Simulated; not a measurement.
Consider the surface energy of the Re(0001) slab, the mean of its two faces. Reaction: 16 Re (hcp) → cell A.

Cell A: a slab of Re (hcp, P6₃/mmc) cut along (0001), 16 atoms, hexagonal cell of 2.78 Å (6.7 Å²), symmetry P-3m1 within 0.02 Å, 33.4 Å thick under 16 Å of vacuum, in-plane vectors held at the crystal's; planes from bottom to top: Re × 16; all atoms within 0.5 Å of the crystal's sites, in a cell too small to show a reconstruction; spin state with PBE: run without spin, k-point mesh 19×19×1.
```
CELL_PARAMETERS angstrom
      2.77654     0.00000     0.00000
      1.38827     2.40455     0.00000
      0.00000     0.00000    49.54787
ATOMIC_POSITIONS crystal
  Re 0.66667 0.66667 0.16252
  Re 0.00000 0.00000 0.20508
  Re 0.66667 0.66667 0.25175
  Re 0.00000 0.00000 0.29599
  Re 0.66667 0.66667 0.34202
  Re 0.00000 0.00000 0.38671
  Re 0.66667 0.66667 0.43238
  Re 0.00000 0.00000 0.47721
  Re 0.66667 0.66667 0.52279
  Re 0.00000 0.00000 0.56762
  Re 0.66667 0.66667 0.61329
  Re 0.00000 0.00000 0.65798
  Re 0.66667 0.66667 0.70401
  Re 0.00000 0.00000 0.74825
  Re 0.66667 0.66667 0.79492
  Re 0.00000 0.00000 0.83748
```

Reference: Re (hcp, P6₃/mmc), 2 atoms in the cell, the relaxed perfect crystal repeated, atoms not moved again; spin state with PBE: run without spin, k-point mesh 19×19×10 on the run's own vectors.

Plane-wave PAW calculations with the program, its PAW set soft_1, cutoff 500 eV. The structures are at rest with PBE, within the held lattices; other levels are single points on them. Neutral cells; Fermi-Dirac smearing of at most 0.10 eV in the solids, energies taken to zero width. The lattices are those relaxed with PBE, so at other levels the solids can be strained. A dispersion term (D3(BJ), or D4 for r2SCAN) was computed beside these levels and is taken off wherever the name lacks it. Space groups of crystals are read within 0.01 Å. No zero-point or thermal terms. No structure search was made; lower ones may exist. The runs are scalar-relativistic, without spin-orbit coupling. Values are for these cell sizes.

What value does r2SCAN give?

2.79 J/m², for 16 Re (hcp) → cell A.
